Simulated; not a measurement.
Tl: thickness series

The reference is Tl in the hcp (Mg type) structure (space group P6_3/mmc, No. 194).

```xyz
2
Lattice="3.5195 0.0000 0.0000 -1.7598 3.0480 0.0000 0.0000 0.0000 5.6022" Properties=species:S:1:pos:R:3 pbc="T T T"
Tl     0.0000     2.0320     4.2017
Tl     1.7598     1.0160     1.4006
```

Cartesian axes are those of the cell as printed.

Free-standing slabs (1 atom(s) a layer) normal to the z axis with 15 Å of vacuum; in-plane cell held at bulk.

Calculations: Kohn–Sham DFT with the r2SCAN functional, run with PAW and 500 eV plane waves, no spin-orbit coupling.

Notes on the quantities. layer's space group: with vacuum; excess energy per area of both faces: slab less bulk energy over the cell's area: twice a surface energy; uncertain by up to 0.1 J/m².

| case | layer's space group | excess energy per area of both faces | thickness between the outermost nuclei | shortest interatomic distance |
|---|---|---|---|---|
| base | – | – | – | 3.461 Å |
| 1 layer | P6/mmm (No. 191) | – | – | 3.520 Å |
| 2 layers | P-3m1 (No. 164) | [?] | 2.87 Å | 3.519 Å |
| 3 layers | P-6m2 (No. 187) | 0.66 J/m² | 5.41 Å | 3.385 Å |
| 4 layers | P-3m1 (No. 164) | 0.63 J/m² | 8.11 Å | 3.323 Å |
| 5 layers | P-6m2 (No. 187) | 0.7 J/m² | 11.02 Å | 3.405 Å |
| 6 layers | P-3m1 (No. 164) | 0.7 J/m² | 13.91 Å | 3.425 Å |
| 7 layers | P-6m2 (No. 187) | 0.7 J/m² | 16.62 Å | [?] |

Fill in the withheld entries from the trend.


- 2 layers, excess energy per area of both faces: 0.76 J/m²
- 7 layers, shortest interatomic distance: 3.392 Å

The excess energy carries the mismatch between the slab's and the bulk's meshes. No phonon test of stability was made.
